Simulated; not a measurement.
Consider O vacancy in TiO2 (Pbcn), charge state +2. The step: a nearby O atom hops onto the vacant site; the atom moves 2.43 Å along (0.43, 0.22, 0.16) of the unit cell; the moving atom starts with neighbours Ti at 1.94, Ti at 1.97, Ti at 2.08 Å and ends with Ti at 1.94, Ti at 1.97, Ti at 2.08 Å. DFT values are from the program (plane-wave PAW, 420 eV unless said) in a cell of 96 host sites, spin-restricted, static, with no finite-size correction. The charge state is imposed; whether it is stable for some Fermi level was not computed. Forms of the defect that were not tried may lie lower. For the PBE band: the saddle point's order was not checked, and it lies on a symmetry element of the cell, where a band can be held.

```csv
Level,Forward barrier (eV),Cost of the band or of the saddle's single point
"CHGNet universal potential (has no charge state), its own band",0.62,-
"PBE, the Γ point alone, band relaxed",0.47,about 22 core-minutes (a rough figure)
"PBE, a 2×2×2 k-point mesh shifted by half a step, same geometries",0.45,about 5 core-minutes (a rough figure)
```

The program is a quantum-chemistry and plane-wave code.
